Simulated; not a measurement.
## Ag: H interstitial (started 2.03 Å from the nearest host atom), symmetric start

Consider a 27-atom supercell of Ag in the fcc (Cu type) structure (space group Fm-3m, No. 225; a = 4.054 Å) at its relaxed geometry.

Now apply this change: a neutral H interstitial (started 2.03 Å from the nearest host atom), symmetric start, atoms relaxed at fixed cell.

Level of theory: Kohn–Sham DFT with the PBEsol functional, run with PAW and 420 eV plane waves, no spin-orbit coupling. Γ-centred 5×5×5 mesh, Fermi–Dirac width 0.05 eV.

```csv
quantity,base,changed,shift
largest displacement of a host atom from its site in the perfect cell,–,0.04 Å,–
final site of the added atom,–,6 Ag at 2.06 Å (octahedral),–
```

The cell is small, so the values are those of an ordered compound at a high defect concentration; dilute-limit values will differ. The defect started on the symmetric site and kept its symmetry, so it may sit on a saddle. The final runs are not spin-polarised. The defect cell is not spin-polarised.
